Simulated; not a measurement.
Model: beta-cristobalite SiO2(111) with single silanols, 2x2 cell, lowest Si atoms H-capped and held; cell 10.3 x 10.3 Å at 60°; in-plane lattice constant set by hand; about 7 Å thick over the host's atoms, 24 atoms held. These are PBE-D3(BJ) (plane waves to 420 eV, PAW) values and carry that method's errors. k mesh 1 x 1 x 1. The slab states were run without spin polarisation. No spin-orbit coupling. No Hubbard U. Results hold for this slab, coverage and mesh. All energies are electronic energies at 0 K, without vibrations. Each state was relaxed from one prepared geometry.

One H2O a cell is brought to the surface left by an earlier step (WF6 exchanges a ligand with a surface O-H group and HF forms), after HF has left. Relaxed result near the molecule:

```
atom   x (Å)   y (Å)   z (Å)
-----  -----  ------  ------
O(48)  9.958  -0.357   9.159
H(49)  9.720   0.349   9.780
O(50)  7.592   4.117   9.157
O(54)  4.878  -0.347   9.202
H(55)  5.061   0.337   9.864
W(a0)  7.548   3.440  10.861
F(a1)  8.807   2.102  10.431
F(a2)  6.261   4.657  11.395
F(a3)  7.490   2.704  12.592
F(a5)  6.196   2.213  10.408
F(a6)  8.935   4.532  11.430
O(d0)  7.643   5.203  14.430
H(d1)  7.612   4.237  14.334
H(d2)  8.591   5.407  14.456
```

Problem. What is the adsorption energy against the free H2O and the slab before, and how much of it is dispersion?

Solution. -0.09 eV (negative: bound); the D3 term gives -0.04 eV of it. Its closest contacts to the rest of the cell: H(d1)...F(a3) 2.32 Å, O(d0)...F(a3) 3.11 Å, H(d2)...F(a6) 3.17 Å.

The cristobalite slab is an idealised model of a hydroxylated silica surface, not a relaxed bulk phase.
